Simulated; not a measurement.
Base system: Na2S in the anti-fluorite structure (space group Fm-3m, No. 225; a = 6.568 Å). Axes: x, y, z lie along the cube axes.

Computed with PBE (PAW; 420 eV plane waves; no SOC).

One thing is altered: uniaxial strain ε_zz = +1.00 %, all other strain components held at zero; the atoms relax in the strained cell.

Predict the stress tensor and what it implies for the stiffness.

Stress of the strained cell less that of the base (GPa, compression positive):
```
  -0.15    0.00    0.00
   0.00   -0.15    0.00
   0.00    0.00   -0.53
```

Then −Δσ_ii/ε with ε = 0.0100 gives relaxed-ion elastic constants: C33 ≈ 53 GPa.

Stability against distortions was not tested.
